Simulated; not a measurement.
cubic perovskite SrTiO3, (001) cell, strained to BaTiO3 +3.0% (untilted and non-polar, as the cell's symmetry holds it, where a distortion can lie lower; held in plane at the lattice of BaTiO3 strained by +3 %): strain +5.17 and +5.17 % in plane, -2.70 % along the normal after relaxing.

```yaml
crystal:
  lattice:
    - [4.13987, 0.00000, 0.00000]
    - [0.00000, 4.13987, 0.00000]
    - [0.00000, 0.00000, 3.83002]
  atoms:
    - { symbol: Sr, position: [0.00000, 0.00000, 0.00000] }
    - { symbol: O, position: [0.50000, 0.50000, 0.00000] }
    - { symbol: Ti, position: [0.50000, 0.50000, 0.50000] }
    - { symbol: O, position: [0.50000, 0.00000, 0.50000] }
    - { symbol: O, position: [0.00000, 0.50000, 0.50000] }
```

Levels used, each named beside its values: PBE (plane waves to 420 eV, PAW); r2SCAN (plane waves to 500 eV, PAW); PBE with spin-orbit coupling (plane waves to 420 eV, PAW); HSE06 (plane waves to 420 eV, PAW); HSE06 with spin-orbit coupling (plane waves to 420 eV, PAW). Geometries and values that name no level are of the first. Values not marked SOC have no spin–orbit coupling; the runs are not spin-polarised; PBE gaps are too small against experiment. Its k-point mesh 8×8×8, Fermi–Dirac width 0.01 eV. HSE06 ran on meshes of its own (5×5×5, 4×4×5); its edges and gaps are taken over the mesh and over extra points off it, mostly where PBE has its edges.

All levels ran on one geometry.

| level | mesh | gap (eV) | valence edge over the mean potential (eV) | conduction edge (eV) |
|---|---|---|---|---|
| PBE | 8×8×8 | 1.62 | 5.15 | 6.78 |
| r2SCAN | 8×8×8 | 1.97 | 4.82 | 6.79 |
| HSE06 | 5×5×5 | 3.05 | 4.13 | 7.18 |
| PBE+SOC | 8×8×8 | 1.62 | 5.16 | 6.78 |
| HSE06+SOC | 4×4×5 | 3.04 | 4.14 | 7.17 |
